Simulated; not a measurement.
Ru wires along [11-20]

Levels: PBE (plane waves to 420 eV, PAW). Each body is periodic along its axis alone, with about 11 Å of vacuum beside it. Idealised models, cut from the bulk lattice. Atoms and the repeat length along the axis were relaxed (2.61 Å in the thinnest wire, 2.69 Å in the thickest). Each keeps the symmetry and the number of atoms per repeat of its start, and lower forms weren't sought.

```json
[
 {"body": "(1) 7 atoms", "width (Å)": "4.70", "energy over the bulk Ru (meV/atom)": "+1559", "work function (eV)": "4.56", "stiffness (nN)": "190"},
 {"body": "(2) 9 atoms", "width (Å)": "6.08", "energy over the bulk Ru (meV/atom)": "+1321", "work function (eV)": "4.40", "stiffness (nN)": "230"},
 {"body": "(3) 19 atoms", "width (Å)": "9.58", "energy over the bulk Ru (meV/atom)": "+943", "work function (eV)": "4.59", "stiffness (nN)": "–"},
 {"body": "(4) 43 atoms", "width (Å)": "16.19", "energy over the bulk Ru (meV/atom)": "+629", "work function (eV)": "–", "stiffness (nN)": "1100"}
]
```
